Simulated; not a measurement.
## Short convergence ladders for KF (I4mm, 2 atoms in the cell)

```
CELL_PARAMETERS angstrom
      0.00000     2.68838     2.68838
      2.68838     0.00000     2.68838
      2.68838     2.68838     0.00000
ATOMIC_POSITIONS crystal
  K  0.00930 0.00930 0.99070
  F  0.50000 0.50000 0.50000
```

Base method: PBE (plane waves, PAW).

Base settings: basis.ecutwfc = 420 eV; kpoints.mp_grid.grid = 8 8 8; hamiltonian.xc = pbe; hamiltonian.pseudopotentials = {kind: paw} (the program's default PAW files); scf.occupations.method = fermi_dirac; scf.occupations.width = 0.05 eV.

The count of work is k-points × plane waves × bands × iterations; it is no time. 

**The cutoff for other potential files**

Level: DFT, PBE, plane waves, harder PAW files (source: dft).

In this ladder: hamiltonian.pseudopotentials = {kind: paw, source: dft}.

The mesh stays at the base's, so the ladder's end is converged at best in this setting alone.

The first pressure column holds the program's estimate of the finite-basis (Pulay) stress, which hides part of the cutoff error; the other is without it.

Only quantities that move along the ladder and can be compared are tabulated.

| basis.ecutwfc | free energy less the last step's (meV/atom) | pressure (GPa) | pressure without the Pulay estimate (GPa) | gap on the mesh (eV) | count of work / last |
|---|---|---|---|---|---|
| 470 eV | 1590.51 | 0.53 | -49.16 | 5.984 | 0.094 |
| 580 eV | 394.90 | 0.77 | -15.91 | 6.066 | 0.13 |
| 735 eV | 43.00 | 0.77 | -1.94 | 6.082 | 0.21 |
| 890 eV | 2.80 | 0.78 | 0.51 | 6.083 | 0.28 |
| 1050 eV | 0.20 | 0.78 | 0.78 | 6.083 | 0.35 |
| 1260 eV | 0.13 | 0.78 | 0.78 | 6.083 | 0.45 |
| 1575 eV | 0.07 | 0.78 | 0.78 | 6.083 | 0.66 |
| 2100 eV | 0.00 | 0.78 | 0.78 | 6.083 | 1.0 |

Coarsest basis.ecutwfc that holds the pressure within 0.05 GPa of the last step, with all finer ones: 580 eV, at 0.13 of the last step's count of work; the step before is off by 0.25 GPa.

Coarsest basis.ecutwfc that holds the gap on the mesh within 0.01 eV of the last step, with all finer ones: 735 eV, at 0.21 of the last step's count of work; the step before is off by 0.017 eV.

Coarsest basis.ecutwfc that holds the free energy within 5 meV/atom of the last step, with all finer ones: 890 eV, at 0.28 of the last step's count of work; the step before is off by 43 meV/atom.

At the lowest cutoff the pressure without the Pulay estimate lies 49.9 GPa under the last step's, the usual sign of Pulay stress in an incomplete plane-wave basis.

**The density cutoff**

The second cell is the first with its lattice scaled by 0.98.

The mesh stays at the base's, so the ladder's end is converged at best in this setting alone.

Only quantities that move along the ladder and can be compared are tabulated.

| basis.ecutrho_ratio | free energy less the last step's (meV/atom) | energy of the compressed cell less the first (meV/atom) | pressure (GPa) |
|---|---|---|---|
| 2 | -5.76 | 16.24 | 1.32 |
| 3 | 0.13 | 13.25 | 0.77 |
| 4 | 0.01 | 13.29 | 0.79 |
| 5 | 0.01 | 13.29 | 0.78 |
| 6 | 0.00 | 13.29 | 0.79 |
| 8 | 0.00 | 13.29 | 0.79 |
| 10 | 0.00 | 13.29 | 0.79 |
| 12 | 0.00 | 13.29 | 0.79 |
| 16 | 0.00 | 13.29 | 0.79 |

Coarsest basis.ecutrho_ratio that holds the energy of the compressed cell less the first within 1 meV/atom of the last step, with all finer ones: 3; the step before is off by 3.0 meV/atom.

Coarsest basis.ecutrho_ratio that holds the free energy within 2 meV/atom of the last step, with all finer ones: 3; the step before is off by 5.8 meV/atom.

Coarsest basis.ecutrho_ratio that holds the pressure within 0.05 GPa of the last step, with all finer ones: 3; the step before is off by 0.53 GPa.

On the base run: the starting cell has typed, rounded lattice constants, without a prior relaxation at this level. Its lattice was rescaled by up to half a per cent. One atom was moved a little off its site on purpose.

Keys are those of the program.
